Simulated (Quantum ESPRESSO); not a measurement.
Input and output of a self-consistent single point for BaSnO₃ (Pm-3m, 5 atoms in the cell) (Quantum ESPRESSO).

Method: PBE, GBRV 1.5 ultrasoft (PBE) pseudopotentials (plane waves; Quantum ESPRESSO).

The change in words: lattice scaled by 0.98. Reference geometry:
```yaml
crystal:
  lattice:
    - [4.14223, 0.00000, 0.00000]
    - [0.00000, 4.14223, 0.00000]
    - [0.00000, 0.00000, 4.14223]
  atoms:
    - { symbol: Ba, position: [0.50000, 0.50000, 0.50000] }
    - { symbol: Sn, position: [0.00000, 0.00000, 0.00000] }
    - { symbol: O, position: [0.00000, 0.50000, 0.00000] }
    - { symbol: O, position: [0.50000, 0.00000, 0.00000] }
    - { symbol: O, position: [0.00000, 0.00000, 0.50000] }
```

Reference input (self-consistent single point, DFT, PBE, plane waves, GBRV 1.5 ultrasoft (PBE) pseudopotentials): ecutwfc = 40 Ry; ecutrho = 200 Ry; occupations = smearing; smearing = fermi-dirac; degauss = 0.0036749 Ry; potentials = {Ba: ba_pbe_v1.uspp.F.UPF, Sn: sn_pbe_v1.4.uspp.F.UPF, O: o_pbe_v1.2.uspp.F.UPF}; K_POINTS = automatic 4 4 4 0 0 0; conv_thr = 1e-10 Ry. This run's input differs from it in these lines:

```diff
@@ -34,5 +34,5 @@
 CELL_PARAMETERS angstrom
-   4.14222700     0.00000000     0.00000000
-   0.00000000     4.14222700     0.00000000
-   0.00000000     0.00000000     4.14222700
+   4.05938200     0.00000000     0.00000000
+   0.00000000     4.05938200     0.00000000
+   0.00000000     0.00000000     4.05938200
```

Log, with long lists cut:

```
     Self-consistent Calculation

     iteration #  1     ecut=    40.00 Ry     beta= 0.70

     negative rho (up, down):  8.934E-02 0.000E+00

     total energy              =    -326.21660102 Ry
     estimated scf accuracy    <       1.11605041 Ry

     iteration #  2     ecut=    40.00 Ry     beta= 0.70

     negative rho (up, down):  8.746E-02 0.000E+00

     total energy              =    -326.49420624 Ry
     estimated scf accuracy    <       1.29485198 Ry

     iteration #  3     ecut=    40.00 Ry     beta= 0.70

     negative rho (up, down):  8.673E-02 0.000E+00

     total energy              =    -326.74605743 Ry
     estimated scf accuracy    <       0.00850989 Ry

   [... 6 blocks of this kind left out ...]

     iteration # 10     ecut=    40.00 Ry     beta= 0.70

     negative rho (up, down):  8.664E-02 0.000E+00

     total energy              =    -326.75145232 Ry
     estimated scf accuracy    <          7.7E-10 Ry

     iteration # 11     ecut=    40.00 Ry     beta= 0.70

     negative rho (up, down):  8.664E-02 0.000E+00
     End of self-consistent calculation

     the Fermi energy is    11.7753 ev

!    total energy              =    -326.75145232 Ry
     estimated scf accuracy    <          9.2E-11 Ry
     smearing contrib. (-TS)   =      -0.00000000 Ry
     internal energy E=F+TS    =    -326.75145232 Ry

     convergence has been achieved in  11 iterations

     negative rho (up, down):  8.664E-02 0.000E+00

     Forces acting on atoms (cartesian axes, Ry/au):

     atom    1 type  1   force =     0.00000000    0.00000000    0.00000000
   [... zero for the other atoms too ...]

     Total force =     0.000000     Total SCF correction =     0.000000

     negative rho (up, down):  8.664E-02 0.000E+00
          total   stress  (Ry/bohr**3)                   (kbar)     P=      150.56
   0.00102349   0.00000000   0.00000000          150.56        0.00        0.00
   0.00000000   0.00102349   0.00000000            0.00      150.56        0.00
   0.00000000   0.00000000   0.00102349            0.00        0.00      150.56

   JOB DONE.
```

The run converged in 11 iterations. Against the reference run the free energy rises by 49.1 meV/atom, the pressure goes from 4.18 to 15.06 GPa and the gap on the mesh goes from 0.753 to 1.526 eV.

The starting cell comes from a database of computed structures (which also holds hypothetical and non-ambient phases and stackings), without a prior relaxation at this level. Its lattice was rescaled by a random factor within 2.5 % of one. For this run, on top of that: lattice scaled by 0.98. With a pressure of about 15 GPa the cell is away from its equilibrium volume at this level.
